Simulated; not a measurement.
A run: SnSe2 with a change (tensor shear ε_xy = +1.12 %); PBE-D3(BJ), no spin-orbit coupling.

Input:

Input:
```yaml
crystal:
  lattice:
    - [3.8402823978, 0.0430111628, 0]
    - [-1.8828924392, 3.3042765328, 0]
    - [0, 0, 6.005691018]
  atoms:
    - { symbol: Sn, position: [0, 0, 0] }
    - { symbol: Se, position: [0.3333333333, 0.6666666667, 0.2653319174] }
    - { symbol: Se, position: [0.6666666667, 0.3333333333, 0.7346680826] }
basis: { ecutwfc: 420, ecutrho_ratio: 4, xc_grid: 2, fft_grid_basis: typed }
kpoints: { mp_grid: { grid: [10, 10, 6] } }
hamiltonian:
  xc: pbe
  dispersion: d3bj
  pseudopotentials: { kind: paw }
scf: { occupations: { method: fermi_dirac, width: 0.05 }, convergence: { dr2_threshold: 0.0000000003 } }
relax: { f_tol: 0.005, max_steps: 50 }
output: { forces: true, stress: true }
checkpoint: { write: state.ck, write_every: 1000 }
```

Output (explanatory and most iteration lines left out):

```
Relaxation: its limit of steps is 50 (relax.max_steps)
Pseudopotential: Sn, paw, valence charge 14
Pseudopotential: Se, paw, valence charge 16
Crystal: 3 atoms, lattice volume = 76.695 Å³
Basis set: ecut = 420 eV, 1491 PW (Γ), exchange–correlation on 54×54×90 points (8 copies of the dense FFT grid, shifted against one another)
Bands: 28, of which v1, the nominal top of the filled ones, is band 23 counted from 1 (22 counted from 0)
Symmetry: 2 space group operations
Space group: P-1 (ITA 2), of the structure as read, at distance tolerance 4.2e-5 Å
k-points: 304 of 600
Functional: x = pbe(κ = 0.804, μ = 0.2195149727645171), c = pbe(β = 0.06672455060314922)
SCF iter   1: F=—  HF=-16964.418999 eV  |F-HF|=—  |Δ(HF+E_count)|=         —  Δρ=1.70e-3  dr2=2.86e-3  ethr=1.77e-3  ⟨swp⟩=6.5  Hψ=37785  notcnv=0
SCF iter   2: F=—  HF=-16964.417839 eV  |F-HF|=—  |Δ(HF+E_count)|=   1.16e-3  Δρ=7.54e-4  dr2=3.25e-4  ethr=6.22e-6  ⟨swp⟩=2.3  Hψ=17460  notcnv=0  defer=14
SCF 1 converged in 8 iterations: F = -16964.417972 eV  dr2 = 2.53e-10
relax step   1: F+E_penalty+E_count = -16964.41797169 eV  Δ(F+E_penalty+E_count) = +0.000e0 eV  max|allowed force component| = 2.013e-2 eV/Å  Δτ_max = 0.0000 Å  (8 SCF iters, accepted)
Crystal: 3 atoms, lattice volume = 76.695 Å³
SCF iter   1: F=—  HF=-16964.418059 eV  |F-HF|=—  |Δ(HF+E_count)|=         —  Δρ=4.24e-4  dr2=8.79e-5  ethr=1.91e-7  ⟨swp⟩=2.0  Hψ=27297  notcnv=0  defer=114
SCF iter   2: F=—  HF=-16964.418047 eV  |F-HF|=—  |Δ(HF+E_count)|=   1.16e-5  Δρ=2.17e-4  dr2=2.48e-5  ethr=1.91e-7  ⟨swp⟩=1.0  Hψ=8397  notcnv=0  defer=114
SCF 2 converged in 6 iterations: F = -16964.418042 eV  dr2 = 1.79e-10
relax step   2: F+E_penalty+E_count = -16964.41804216 eV  Δ(F+E_penalty+E_count) = -7.047e-5 eV  max|allowed force component| = 9.720e-3 eV/Å  Δτ_max = 0.0068 Å  (6 SCF iters, accepted)
Crystal: 3 atoms, lattice volume = 76.695 Å³
SCF iter   1: F=—  HF=-16964.418061 eV  |F-HF|=—  |Δ(HF+E_count)|=         —  Δρ=1.39e-4  dr2=9.47e-6  ethr=2.04e-7  ⟨swp⟩=2.4  Hψ=17374  notcnv=0  defer=115
SCF iter   2: F=—  HF=-16964.418064 eV  |F-HF|=—  |Δ(HF+E_count)|=   2.33e-6  Δρ=7.10e-5  dr2=2.65e-6  ethr=2.06e-8  ⟨swp⟩=1.0  Hψ=10944  notcnv=0  defer=115
SCF 3 converged in 6 iterations: F = -16964.418064 eV  dr2 = 3.02e-11
relax step   3: F+E_penalty+E_count = -16964.41806363 eV  Δ(F+E_penalty+E_count) = -2.147e-5 eV  max|allowed force component| = 8.089e-4 eV/Å  Δτ_max = 0.0022 Å  (6 SCF iters, accepted)
SCF converged after 6 iterations
Free energy (F): -16964.418064 eV
Internal energy: -16964.417626 eV  (E = F + TS)
E sigma→0 (E₀):  -16964.417845 eV
Entropy (-TS):   -0.000438 eV (-0.146 meV/atom)
Fermi energy:    8.592488 eV
  E_disp       = -1.092587  (pairwise vdW)
--- Forces (eV/Å), atoms counted from 1 ---
  atom   1  Sn     0.00000000     0.00000000     0.00000000
  atom   2  Se    -0.00001032    -0.00003571    -0.00080893
  atom   3  Se     0.00001032     0.00003571     0.00080893
--- Stress (GPa, compression-positive) ---
       -0.004344      -0.830959       0.045248
       -0.830959       0.047663       0.000721
        0.045248       0.000721      -0.005178
  P = ⅓ Tr σ = 0.0127 GPa (0.127 kbar)
--- Relaxed structure (3 steps of the walk, 3 accepted, 0 SCFs on fresh bases) ---
  atoms:
    - { symbol: Sn, position: [0.0, 0.0, 0.0] }
    - { symbol: Se, position: [0.33448650286488735, 0.6665966105147392, 0.26535244158449095] }
    - { symbol: Se, position: [0.6655134971351127, 0.33340338948526094, 0.7346475584155092] }
```

The cells carry an imposed strain or load. Stability against distortions was not tested. The cell was made from SnSe$_{2}$ in the CdI2 type structure (space group P-3m1, No. 164; layered, stacked along the Cartesian z axis) by this change: tensor shear ε_xy = +1.12 %.
